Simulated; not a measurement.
Band offset of InP/CdS (11-20) on InP by the potential line-up, from a (11-20) superlattice of 7 layers of InP and 7 of CdS (both in the wurtzite type), in-plane lattice that of InP; the cell holds In14P14Cd14S14 (InP held in this type, which need not be the stable form). Offsets are the edge of CdS less that of InP.

Values marked by level come from PBE (plane waves to 420 eV, PAW); HSE06 (plane waves to 420 eV, PAW). Geometries and values that name no level are of the first. Scalar-relativistic, without spin–orbit coupling; PBE gaps are too small against experiment. Its k-point mesh 4×4×1, Fermi–Dirac width 0.01 eV. HSE06 ran on meshes of its own (3×3×1, 3×3×5); its edges and gaps are taken over the mesh and over extra points off it, mostly where PBE has its edges.

| quantity (eV) | InP | CdS |
|---|---|---|
| valence edge over the bulk's mean potential (HSE06) | 2.852 | 0.229 |
| conduction edge over the same (HSE06) | 4.104 | 2.296 |

In the superlattice the mean electrostatic potential energy in CdS lies +1.625 eV against that in InP (PBE).

**Question.** Work out the offsets and the type of alignment.

**Answer.** Valence: 0.229 − (2.852) + (+1.625) = -0.998 eV. Conduction: 2.296 − (4.104) + (+1.625) = -0.183 eV. The junction is type II (staggered).
